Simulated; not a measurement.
A self-consistent single point of CdAu (Pm-3m, 2 atoms in the cell) with the unnamed code.

Method: LDA (PW92), PAW files made with PBE (plane waves; the unnamed code).

```
CdAu
1.0
    3.33811     0.00000     0.00000
    0.00000     3.33811     0.00000
    0.00000     0.00000     3.33811
Cd Au
1 1
Direct
  0.00000   0.00000   0.00000
  0.50000   0.50000   0.50000
```

Reference input (self-consistent single point, DFT, PBEsol, plane waves, PAW files made with PBE): kpoints.mp_grid.grid = 7 7 7; hamiltonian.xc = pbesol; hamiltonian.pseudopotentials = {kind: paw} (an earlier, softer set of the program's PAW files); scf.occupations.method = gaussian; scf.occupations.width = 0.272 eV. This run's input differs from it in these lines:

Unnamed-code input:
```diff
@@ -12,3 +12,3 @@
 hamiltonian:
-  xc: pbesol
+  xc: lda
   pseudopotentials: { paw: { folder: ./paw }, kind: paw }
```

Output (repeated stretches shortened):

```
SCF iter   1: F=—  HF=-20988.572063 eV  |F-HF|=—  |Δ(HF+E_count)|=         —  Δρ=1.69e-1  dr2=1.63e1  ethr=3.10e-3  ⟨swp⟩=4.3  Hψ=1748  notcnv=0
all-band conjugate gradients solve this SCF's bands
preconditioner: auto → Resta (q_TF=auto, 2.750 Å⁻¹)
SCF iter   2: F=—  HF=-20984.717448 eV  |F-HF|=—  |Δ(HF+E_count)|=    3.85e0  Δρ=2.65e-2  dr2=2.34e-1  ethr=3.10e-3  ⟨swp⟩=3.0  Hψ=1193  notcnv=0  defer=5
   [... lines left out ...]
SCF iter   5: F=—  HF=-20984.682599 eV  |F-HF|=—  |Δ(HF+E_count)|=   2.34e-4  Δρ=5.90e-4  dr2=9.82e-5  ethr=2.49e-6  ⟨swp⟩=2.0  Hψ=782  notcnv=0  defer=5
SCF iter   6: F=—  HF=-20984.682553 eV  |F-HF|=—  |Δ(HF+E_count)|=   4.57e-5  Δρ=1.37e-4  dr2=7.67e-6  ethr=2.52e-7  ⟨swp⟩=2.0  Hψ=821  notcnv=0  defer=5
SCF iter   7: F=—  HF=-20984.682553 eV  |F-HF|=—  |Δ(HF+E_count)|=   4.15e-8  Δρ=2.27e-5  dr2=2.77e-7  ethr=1.97e-8  ⟨swp⟩=2.1  Hψ=585  notcnv=0  defer=5
SCF iter   8: F=-20984.682553 eV  HF=-20984.682553 eV  |F-HF|=4.64e-9  |Δ(HF+E_count)|=   5.02e-8  Δρ=4.14e-6  dr2=7.77e-9  ethr=2.56e-10  ⟨swp⟩=6.9  Hψ=2024  notcnv=0
SCF 1 converged in 8 iterations: F = -20984.682553 eV  dr2 = 7.77e-9
Free energy (F): -20984.682553 eV
Internal energy: -20984.662745 eV  (E = F + TS)
E sigma→0 (E₀):  -20984.672649 eV
Entropy (-TS):   -0.019808 eV (-9.904 meV/atom)
Fermi energy:    17.724717 eV
--- Forces (eV/Å), atoms counted from 1 ---
  atom   1  Cd    -0.00000000     0.00000000    -0.00000000
  atom   2  Au    -0.00000000    -0.00000000    -0.00000000
--- Stress (GPa, compression-positive) ---
       -6.335373       0.000000       0.000000
       -0.000000      -6.335373       0.000000
        0.000000       0.000000      -6.335373
  P = ⅓ Tr σ = -6.3354 GPa (-63.354 kbar)
  The stress holds the Pulay correction. Without it, at fixed plane waves, as pw.x and ABINIT print it: P = -6.3696 GPa
```

The run converged in 8 iterations. Against the reference run the pressure goes from -2.37 to -6.34 GPa.

The starting cell comes from a database of computed structures (which also holds hypothetical and non-ambient phases and stackings), without a prior relaxation at this level. Its lattice was rescaled by a random factor within 2.5 % of one. With a pressure of about -6 GPa the cell is away from its equilibrium volume at this level. The unnamed code's pressure includes its estimate of the finite-basis (Pulay) stress.
